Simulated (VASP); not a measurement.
Pt3Ti: energy against volume

Pt3Ti (L1_2, Pm-3m, 14.805 Å³/atom and stress up to 0.03 GPa in the relaxed cell, cube axes along x, y and z) under an equal strain ε along all three axes. PBEsol in VASP (plane waves, PAW), 480 eV, 12×12×12 Γ-centred mesh, Methfessel-Paxton smearing 0.10 eV; ions are relaxed, or left where forces stay under 0.02 eV/Å, within the symmetry of each cell.

Here V stands for volume and E for E less E0.

| volume (Å³/atom) | E less E0 (meV/atom) | pressure (GPa) |
|---|---|---|
| 13.9348 | 49.09 | 18.91 |
| 14.1491 | 27.20 | 13.62 |
| 14.3657 | 11.98 | 8.73 |
| 14.5845 | 3.03 | 4.21 |
| 14.8054 | 0.00 | 0.03 |
| 15.0286 | 2.54 | -3.83 |
| 15.2541 | 10.31 | -7.38 |
| 15.4817 | 23.01 | -10.64 |
| 15.7116 | 40.32 | -13.64 |
| 16.1783 | ? | ? |

Fit E against V with the third-order Birch-Murnaghan form, a cubic in V^(-2/3), and predict the withheld value at V = 16.1783.

With u = V^(-2/3) - 0.166, the rows have u = 0.006690, 0.004941, 0.003219, 0.001522, -0.000148, -0.001795, -0.003417, -0.005014, -0.006588. Least squares gives E = 0.042 + 415.92·u + 1012328·u² + 3202895·u³. Residuals (row less fit): -0.001, 0.002, 0.003, -0.001, -0.003, 0.001, -0.003, 0.007, -0.003; standard error 0.004 (degrees of freedom: 5). Its minimum lies at u = -0.000206, so V0 = (0.165794)^(-3/2) = 14.81. There d²E/du² = 2021000 and d³E/du³ = 1.922e7, so B0 = (4/9) × 14.81^(-7/3) × 2021000 × 0.160218 = 267 GPa (the last factor turns the table's units into GPa), and B0' = 4 + (2/3) × 0.165794 × (1.922e7)/2021000 = 5.1. B0' rests on the cubic coefficient alone and has a standard error well under 0.1 from these residuals. At the withheld row, u = -0.009669, so E = 0.042 + 415.92 × (-0.009669) + 1012328 × (-0.009669)² + 3202895 × (-0.009669)³ = 87.767 meV/atom. The calculation gives 87.68 meV/atom, 0.087 meV/atom below the prediction (0.1 % of the range of E in the table). The row lies outside the fitted rows, so this is an extrapolation. The scatter of the fitted rows lies at the last printed digit.

In a metal these values are sensitive to mesh and smearing; energies are taken to zero smearing, stresses follow the free energy. The runs aren't spin-polarised. Spin-orbit coupling is left out, which can shift these values for the heavy elements here. Other structures, which can take over under pressure, weren't tried. The same form fitted to the pressure column gives B0' = 5.1; series where the two differ by over 0.4 aren't shown. Rows are the converged runs of the series near zero and its far end, less any whose ions stayed unrelaxed beside relaxed ones; series whose fitted rows scatter by over a few per cent of the range, as at a crossing or softening among them, aren't shown in this form.
